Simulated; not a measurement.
# Response to strain in TlCl

Take TlCl in the CsCl type structure (space group Pm-3m, No. 221; a = 3.900 Å) as the base. Axes: x, y, z lie along the cube axes.

Strains are applied to the cell and any free atomic positions relax; under biaxial strain the out-of-plane vector relaxes too.

Method: PBE/PAW, without spin-orbit coupling.

Candidates:
(a) biaxial strain −1.00 %, plane normal [001], relaxed out of plane
(b) biaxial strain −2.00 %, plane normal [001], relaxed out of plane
(c) biaxial strain +2.00 %, plane normal [001], relaxed out of plane
(d) biaxial strain −0.50 %, plane normal [001], relaxed out of plane
(e) biaxial strain −1.50 %, plane normal [001], relaxed out of plane

Task: Order them by out-of-plane strain, lowest first.

Result: (c) biaxial strain +2.00 %, plane normal [001], relaxed out of plane (-1.22 %), (d) biaxial strain −0.50 %, plane normal [001], relaxed out of plane (+0.33 %), (a) biaxial strain −1.00 %, plane normal [001], relaxed out of plane (+0.68 %), (e) biaxial strain −1.50 %, plane normal [001], relaxed out of plane (+1.04 %), (b) biaxial strain −2.00 %, plane normal [001], relaxed out of plane (+1.41 %)

No phonon test of stability was made.
